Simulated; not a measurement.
**How far PBE and r2SCAN part for Ce**

Start from Ce in the fcc (Cu type) structure (space group Fm-3m, No. 225; a = 4.732 Å).

(Cell as relaxed with PBE.)

Levels (PAW): PBE (420 eV, scalar-relativistic without spin-orbit coupling); r2SCAN (500 eV, without spin-orbit coupling).

Each level relaxes its own structure.

```json
[
 {"quantity": "volume per atom", "PBE": "26.49 Å³", "r2SCAN": "?"},
 {"quantity": "lattice parameter a", "PBE": "4.732 Å", "r2SCAN": "?"},
 {"quantity": "band gap", "PBE": "zero", "r2SCAN": "?"}
]
```

Question: Predict the r2SCAN column.

Answer: 
- volume per atom, r2SCAN: 25.36 Å³
- lattice parameter a, r2SCAN: 4.664 Å
- band gap, r2SCAN: zero

PBE's volume per atom lies 1.13 Å³ above r2SCAN's (4.4 %); PBE's lattice parameter a lies 0.068 Å above r2SCAN's (1.5 %); the two agree on the band gap. Neither level is exact; r2SCAN is the comparison here, not a measurement.

The 4f electrons are in the valence with no U and their state was not checked, so volumes and moments can be off. Stability against distortions was not tested. Seeded moments were not kept for the base. The final runs are not spin-polarised.
